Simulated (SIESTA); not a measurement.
# Worked example: self-consistent single point of Bi (R-3m, 2 atoms in the cell) in SIESTA

Computed with GGA PBEsol, numerical atomic orbitals DZP, PseudoDojo PBEsol standard norm-conserving potentials (rewritten from UPF to PSML) (SIESTA 5.4.2).

The input file:

```
# files in the folder: Bi.psml (PseudoDojo PBEsol standard)
SystemName  Bi
SystemLabel siesta

NumberOfAtoms                2
NumberOfSpecies              1
%block ChemicalSpeciesLabel
  1 83 Bi
%endblock ChemicalSpeciesLabel
LatticeConstant              4.722811 Ang
%block LatticeVectors
     0.877653160   -0.479296123    0.000000000
     0.877653160    0.479296123    0.000000000
     0.615904384    0.000000000    0.787820855
%endblock LatticeVectors
AtomicCoordinatesFormat      ScaledCartesian
%block AtomicCoordinatesAndAtomicSpecies
     0.564910125    0.000000000    0.187688077  1
     1.816347400   -0.000000000    0.603470775  1
%endblock AtomicCoordinatesAndAtomicSpecies

XC.functional                GGA
XC.authors                   PBEsol
PAO.BasisSize                DZP
PAO.EnergyShift              0.01 Ry
MeshCutoff                   350 Ry
%block kgrid.MonkhorstPack
    3   0   0  0.0
    0   3   0  0.0
    0   0   3  0.0
%endblock kgrid.MonkhorstPack
OccupationFunction           MP
OccupationMPOrder            0
ElectronicTemperature        100.0 meV

MaxSCFIterations             150
SCF.Mixer.Method             Pulay
SCF.Mixer.Weight             0.2
SCF.Mixer.History            6
SCF.DM.Tolerance             1.0E-04
Diag.ParallelOverK           true
WriteForces                  true
```

Output, abridged:

```
reinit: Reading from file input.fdf

reinit: System Name: Bi
reinit: System Label: siesta

coor:   Atomic-coordinates input format  =     Cartesian coordinates
coor:                                          (in units of alat)

siesta: Atomic coordinates (Bohr) and species
siesta:      5.04172   0.00000   1.67508  1        1
siesta:     16.21057  -0.00000   5.38587  1        2

siesta: System type = bulk

initatomlists: Number of atoms, orbitals, and projectors:      2    36    64

siesta: ******************** Simulation parameters ****************************
redata: Spin configuration                          = none
redata: Time-Reversal Symmetry                      = T
redata: Number of Atomic Species                    =        1
redata: Mesh Cutoff                                 =   350.0000 Ry
redata: Net charge of the system                    =     0.0000 |e|
redata: Min. number of SCF Iter                     =        0
redata: Max. number of SCF Iter                     =      150
redata: SCF convergence failure will abort job
redata: SCF mix quantity                            = Hamiltonian
redata: Mix DM or H after convergence               =   F
redata: Recompute H after scf cycle                 =   F
redata: Mix DM in first SCF step                    =   T
redata: No kicks to SCF
redata: DM Mixing Weight for Kicks                  =     0.5000
redata: Require Harris convergence for SCF          =   F
redata: Harris energy tolerance for SCF             =     0.000100 eV
redata: Require DM convergence for SCF              =   T
redata: DM tolerance for SCF                        =     0.000100
redata: Require EDM convergence for SCF             =   F
redata: EDM tolerance for SCF                       =     0.001000 eV
redata: Require H convergence for SCF               =   T
redata: Hamiltonian tolerance for SCF               =     0.001000 eV
redata: Require (free) Energy convergence for SCF   =   F
redata: (free) Energy tolerance for SCF             =     0.000100 eV
redata: Using DFT-D3 dispersion                     =   F
redata: Using Saved Data (generic)                  =   F
redata: Method of Calculation                       = Diagonalization
redata: Electronic Temperature                      =  1160.4518 K
redata: Number of TDED substeps                     =        3
redata: Dynamics option                             = Single-point calculation
redata: Save all siesta data in one NC              =   F
redata: ***********************************************************************

%block SCF.Mixers
  Pulay
%endblock SCF.Mixers

%block SCF.Mixer.Pulay
  # Mixing method
  method pulay
  variant stable

  # Mixing options
  weight 0.2000
  weight.linear 0.2000
  history 6
%endblock SCF.Mixer.Pulay

DM_history_depth set to one: no extrapolation allowed by default for geometry relaxation
Size of DM history Fstack: 1
Total number of electrons:    30.000000
Total ionic charge:    30.000000

* ProcessorY, Blocksize:    1  37

* Orbital distribution balance (max,min):    36    36

 Kpoints in:           18 . Kpoints trimmed:           14

siesta: k-grid: Number of k-points = 14
siesta: k-points from Monkhorst-Pack grid
siesta: k-cutoff (effective) =     6.791 Ang
siesta: k-point supercell and displacements
siesta: k-grid:     3     0     0      0.000
siesta: k-grid:     0     3     0      0.000
siesta: k-grid:     0     0     3      0.000

diag: Algorithm                                     = D&C
diag: Parallel over k                               =   F
diag: Use parallel 2D distribution                  =   F
diag: Parallel block-size                           = 37
diag: Parallel distribution                         =     1 x     1
diag: Used triangular part                          = Lower
diag: Absolute tolerance                            =  0.100E-15
diag: Orthogonalization factor                      =  0.100E-05
diag: Memory factor                                 =  1.0000

superc: Internal auxiliary supercell:     5 x     5 x     5  =     125
superc: Number of atoms, orbitals, and projectors:    250   4500   8000

                        Single-point calculation

superc: Internal auxiliary supercell:     5 x     5 x     5  =     125
superc: Number of atoms, orbitals, and projectors:    250   4500   8000

outcell: Unit cell vectors (Ang):
        4.144990   -2.263625    0.000000
        4.144990    2.263625    0.000000
        2.908800    0.000000    3.720729

outcell: Cell vector modules (Ang)   :    4.722811    4.722811    4.722811
outcell: Cell angles (23,13,12) (deg):     57.2789     57.2789     57.2789
outcell: Cell volume (Ang**3)        :     69.8210
new_DM -- step:     1
Initializing Density Matrix...

Attempting to read DM from file... Failed...
DM filled with atomic data:

InitMesh: MESH = 48 x 48 x 48 = 110592
InitMesh: Mesh cutoff (required, used) =   350.000   411.540 Ry

stepf: Methfessel-Paxton step function
       Using Hermite-Gauss polynomials of order  0

        iscf     Eharris(eV)        E_KS(eV)     FreeEng(eV)     dDmax    Ef(eV) dHmax(eV)
   scf:    1    -4445.914826    -4443.183638    -4443.183638  0.496673 -3.150406  2.768295
   scf:    2    -4443.425219    -4443.307526    -4443.307526  0.030675 -3.252384  1.986742
   scf:    3    -4443.524910    -4443.433329    -4443.433329  0.065028 -3.711447  0.054415
   scf:    4    -4443.434032    -4443.433791    -4443.433791  0.003254 -3.384010  0.045804
   scf:    5    -4443.433834    -4443.433838    -4443.433838  0.002563 -3.336031  0.028707
   scf:    6    -4443.433888    -4443.433868    -4443.433868  0.001011 -3.356091  0.002374
   scf:    7    -4443.433868    -4443.433868    -4443.433868  0.000067 -3.354973  0.000601

SCF Convergence by DM+H criterion
max |DM_out - DM_in|         :     0.0000666610
max |H_out - H_in|      (eV) :     0.0006005942
SCF cycle converged after 7 iterations

Using DM_out to compute the final energy and forces

siesta: E_KS(eV) =            -4443.4339

siesta: E_KS - E_eggbox =     -4443.4339

siesta: Atomic forces (eV/Ang):
     1   -0.071637    0.000000   -0.023802
     2    0.066835   -0.000000    0.022207
   Tot   -0.004802    0.000000   -0.001595
   Max    0.071637
   Res    0.042148    sqrt( Sum f_i^2 / 3N )
   Max    0.071637    constrained

Stress tensor Voigt[x,y,z,yz,xz,xy] (kbar):       10.52       -4.14       -2.52        0.00        4.87        0.00
(Free)E + p*V (eV/cell)    -4443.4900
Target enthalpy (eV/cell)    -4443.4339

siesta: Program's energy decomposition (eV):
siesta: Ebs     =      -615.094827
siesta: Eions   =      4883.626144
siesta: Ena     =       280.464510
siesta: Ekin    =      2115.242487
siesta: Enl     =      -825.721979
siesta: Eso     =         0.000000
siesta: Edftu   =         0.000000
siesta: DEna    =        23.222705
siesta: DUscf   =         0.536376
siesta: DUext   =         0.000000
siesta: Ex      =     -1075.117181
siesta: Ec      =       -78.434643
siesta: Exc     =     -1153.551823
siesta: Eharris =     -4443.433868
siesta: Etot    =     -4443.433868
siesta: FreeEng =     -4443.433868

siesta: Atomic forces (eV/Ang):
siesta:      1   -0.071637    0.000000   -0.023802
siesta:      2    0.066835   -0.000000    0.022207
siesta: ----------------------------------------
siesta:    Tot   -0.004802    0.000000   -0.001595

siesta: Stress tensor (static) (eV/Ang**3):
siesta:     0.006566    0.000000    0.003039
siesta:     0.000000   -0.002582    0.000000
siesta:     0.003039    0.000000   -0.001572

siesta: Cell volume =         69.820990 Ang**3

siesta: Pressure (static):
siesta:                Solid            Molecule  Units
siesta:          -0.00000875         -0.00003238  Ry/Bohr**3
siesta:          -0.00080381         -0.00297308  eV/Ang**3
siesta:          -1.28785203         -4.76339351  kBar
```

The run converged in 7 iterations.

The starting cell has typed, rounded lattice constants, without a prior relaxation at this level. Its lattice was rescaled by up to half a per cent. One atom was moved a little off its site on purpose. Values carry the incompleteness of an atom-centred basis. The 3 × 3 × 3 k-mesh is also coarse for a semimetal, and spin–orbit coupling, which is strong in Bi, was left out, so the small forces and stress shouldn't be taken as converged values for bismuth.
